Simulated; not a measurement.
**Where PBE holds and where it fails for cubic perovskite KZnF3**

Programs: an electronic-structure code.

Problem. For which of these properties of cubic perovskite KZnF3 does PBE miss the measurement, in which direction and by how much: lattice constant a, bulk modulus, high-frequency dielectric constant, static dielectric constant, elastic constant C11, elastic constant C44?

Solution. PBE is well off the measurement for the lattice constant a (+1.80 %); bulk modulus (-12.6 %); elastic constant C11 (-14.2 %); elastic constant C44 (-16.3 %).  In between, or not called against an uncorrected reference: high-frequency dielectric constant (+9.7 %), static dielectric constant (+23 %).

| property | PBE | LDA | PBEsol | HSE06 | reference | PBE less reference |
|---|---|---|---|---|---|---|
| lattice parameter a (Å) | 4.128 | 3.973 | 4.052 | 4.079 | 4.055* | +1.80 % |
| bulk modulus (GPa) | 69.9 | 95.6 | 79.8 | 77.3 | 80* | -12.6 % |
| cohesive energy (eV/atom) | 3.63 | 4.37 | 3.88 | 3.58 | – | – |
| band gap (eV), at the measured cell | 3.86 (indirect) | 3.62 | 3.71 | 6.34 | – | – |
| high-frequency dielectric constant | 2.38 | 2.46 | 2.43 | – | 2.17* | +9.7 % |
| static dielectric constant | 10.6 | 9.34 | 9.91 | – | 8.6* | +23 % |
| elastic constant C11 (GPa) | 115 | 164 | 135 | 130 | 134 ± 1* | -14.2 % |
| elastic constant C44 (GPa) | 31.9 | 35.1 | 33.3 | 35.8 | 38.1* | -16.3 % |
| polycrystal shear modulus (GPa) | 32.8 | 40.9 | 36.5 | 37.3 | – | – |
| direct gap at Γ (eV), at the measured cell | 5.66 | 5.39 | 5.51 | 8.02 | – | – |

Where no measured value is used, PBE differs from HSE06 by +0.05 eV/atom in the cohesive energy; from HSE06 by -2.48 eV in the band gap; from HSE06 by -12.1 % in the Voigt–Reuss–Hill shear modulus; from HSE06 by -2.36 eV in the direct gap at Γ.

A star marks values at room or unstated temperature without corrections; heat and zero-point motion as a rule enlarge cells and lower moduli and gaps.

Called well off beyond 25 % for the high-frequency dielectric constant, 25 % for the static dielectric constant (bounds picked here from the quality of each reference); against an uncorrected reference the lattice constant a is called beyond 0.5 % where a correction would as a rule widen the miss, else beyond 3 %; against an uncorrected reference the bulk modulus is called beyond 10 % where a correction would as a rule widen the miss, else beyond 20 %; against an uncorrected reference the elastic constant C11 is called beyond 10 % where a correction would as a rule widen the miss, else beyond 20 %; against an uncorrected reference the elastic constant C44 is called beyond 10 % where a correction would as a rule widen the miss, else beyond 20 %.

Free atoms are spin-polarised, in the lowest state found; at levels without +SOC their spin–orbit coupling is left out.

Differences are worked out from the printed values.

The references are measured values: lattice constant a room temperature, bulk modulus temperature unstated, high-frequency dielectric constant room temperature, static dielectric constant room temperature, elastic constant C11 temperature unstated, elastic constant C44 temperature unstated.

Unless a row names a cell, each level is at its own relaxed cell.

Density-functional gaps are differences of (generalised) Kohn–Sham levels.

The program's density-functional and Hartree–Fock values are scalar-relativistic unless marked +SOC, with PAW data made under PBE.

References as tabulated in Dubrovin et al. (2021), arXiv:2110.13026; Vaitheeswaran et al. (2016), arXiv:1609.00541.
